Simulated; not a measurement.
We consider antifluorite Rb₂S, described by r²SCAN (plane waves, PAW).

Input:

Input:
```yaml
crystal:
  lattice:
    - [0.0, 3.805801225, 3.805801225]
    - [3.805801225, 0.0, 3.805801225]
    - [3.805801225, 3.805801225, 0.0]
  atoms:
    - { symbol: Rb, position: [0.25, 0.25, 0.25] }
    - { symbol: Rb, position: [0.75, 0.75, 0.75] }
    - { symbol: S, position: [0.0, 0.0, 0.0] }
basis:
  ecutwfc: 560
  ecutrho_ratio: 4
  xc_grid: 3
kpoints:
  mp_grid: { grid: [8, 8, 8] }
hamiltonian:
  xc: r2scan
  dispersion: none
  pseudopotentials: { kind: paw }
scf:
  occupations: { method: fermi_dirac, width: 0.01 }
  convergence: { dr2_threshold: 0.0000000003 }
output:
  forces: true
  stress: true
  eigenvalues: true
```

Excerpt of the program's output:

```
Crystal: 3 atoms, lattice volume = 110.247 Å³
Basis set: ecut = 560 eV, 3287 PW (Γ), exchange–correlation on 135×135×135 points (27 copies of the dense FFT grid, shifted against one another)
Bands: 16, of which v1, the nominal top of the filled ones, is band 12 counted from 1 (11 counted from 0)
Symmetry: 48 space group operations
Space group: Fm-3m (ITA 225), of the structure as read, at distance tolerance 4.8e-5 Å
k-points: 29 of 512
Functional: x = r2scan, c = r2scan; τ floored in thin density (d = 2e-4 eV/Å³)
SCF iter   1: F=—  HF=-7465.387493 eV  |F-HF|=—  |Δ(HF+E_count)|=         —  Δρ=3.76e-3  dr2=9.73e-3  dr2_τ=5.81e-3
SCF iter   2: F=—  HF=-7465.423114 eV  |F-HF|=—  |Δ(HF+E_count)|=   3.56e-2  Δρ=2.09e-3  dr2=1.84e-3  dr2_τ=2.42e-4
  ...
SCF iter   7: F=—  HF=-7465.423734 eV  |F-HF|=—  |Δ(HF+E_count)|=   1.77e-9  Δρ=1.64e-6  dr2=1.54e-9  dr2_τ=1.06e-10
SCF iter   8: F=-7465.423734 eV  HF=-7465.423734 eV  |F-HF|=2.18e-11  |Δ(HF+E_count)|=  7.53e-10  Δρ=2.26e-7  dr2=4.68e-11  dr2_τ=1.43e-11
SCF 1 converged in 8 iterations: F = -7465.423734 eV  dr2 = 4.68e-11
SCF converged after 8 iterations
Free energy (F): -7465.423734 eV
Internal energy: -7465.423734 eV  (E = F + TS)
E sigma→0 (E₀):  -7465.423734 eV
Fermi energy:    4.651697 eV
--- Forces (eV/Å), atoms counted from 1 ---
  atom   1  Rb     0.00000000     0.00000000     0.00000000
  atom   2  Rb    -0.00000000     0.00000000    -0.00000000
  atom   3  S     -0.00000000     0.00000000    -0.00000000
--- Stress (GPa, compression-positive) ---
        1.243806       0.000000       0.000000
        0.000000       1.243806      -0.000000
       -0.000000       0.000000       1.243806
  P = ⅓ Tr σ = 1.2438 GPa (12.438 kbar)
```

The cell is one volume of an energy–volume scan, off the minimum.

The PAW data were made under PBE.
